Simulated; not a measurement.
# Ge₃Si (I4/mmm, No. 139, 4 atoms in the cell; start mp-1187004): cohesive energy by level of theory

No measured value is used here.

```csv
level (code),value (eV/atom),cell (Å³/atom)
LDA,4.37,17.32
PBE,3.50,18.51
PBEsol,3.99,17.65
PBE-D3(BJ),3.86,17.68
r²SCAN,3.42,18.29
r²SCAN+rVV10,3.63,18.05
```

LDA, PBE, PBEsol, PBE-D3(BJ), r²SCAN, r²SCAN+rVV10: the relaxation could not lower the start's symmetry, so the cell can be a saddle point above a distorted one. Each level is taken at its own relaxed cell. The PBE-D3(BJ) run warned that an interatomic distance lies near a switch of the dispersion term, which can move its cell. Cutoffs differ between the levels. The program's density-functional and Hartree–Fock values are scalar-relativistic unless marked +SOC, with PAW data made under PBE.

A start named mp-… is a Materials Project structure, which need not be a measured phase.

The program is a code for electronic structure.
